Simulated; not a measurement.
Start from CaTiO$_{3}$ in the cubic perovskite structure (space group Pm-3m, No. 221; a = 3.852 Å; a model cell). Axes: x, y, z lie along the cube axes.

The values are results of r2SCAN, PAW, 500 eV (without spin-orbit coupling), not measurements.

A first run, uniaxial strain ε_xx = +0.82 %, gives secant values C11 ≈ 360 GPa and C12 ≈ 100 GPa from its stress. A second run applies isotropic strain +1.42 %.

Task: What does linear elasticity predict for the bulk modulus −ΔP/(ΔV/V₀) in the second run, and what does the run give?

Result: Linear elasticity: (C11 + 2 C12)/3 = 190 GPa. The run gives 170 GPa; any difference comes from nonlinear terms at these strains and numerical noise.

Stability against distortions was not tested. The final runs are not spin-polarised. Many cubic perovskites are stable only at high temperature; tilts and polar distortions were not tested.
